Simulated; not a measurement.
**Carrier doping in BaTiO3**

Start from BaTiO3 (space group R3m, No. 160; a = 5.680 Å, c = 6.995 Å (hexagonal axes)).

Carriers are added at fixed cell with a uniform background, and the atoms are relaxed; at every doping listed the polar displacement vanishes and the structure becomes centrosymmetric (R-3m); the Fermi–Dirac width is that of 300 K.

The values are results of r2SCAN (plane waves to 500 eV, PAW, no spin-orbit coupling), earlier PAW set, not measurements.

Notes on the quantities. Fermi level from band edge: Fermi level relative to the doped band's edge (positive inside the band; to 0.05 eV).

| electron density (10^21 cm⁻³) | Fermi level from band edge (eV) |
|---|---|
| 3 | 0.25 |
| 5 | 0.35 |
| 10 | ? |
| 20 | 1.05 |

Task: Fit E_F = C n^s, fitted as a line in log–log form (a parabolic band gives s = 2/3) to the rows shown and predict the withheld row.

Result: Least squares on the printed values gives C = 0.11 eV, s = 0.76 (largest residual 0.01 eV); this predicts 0.61 eV, and the run gives 0.60 eV, in agreement.

Charged cell with a jellium background: band edges are those of the host's band count, energies are not comparable with the neutral cell, and many-body gap narrowing is missing. No phonon test of stability was made. The final runs are not spin-polarised. This is not the structure that BaTiO3 has at room temperature and ambient pressure.

The program is a first-principles code.
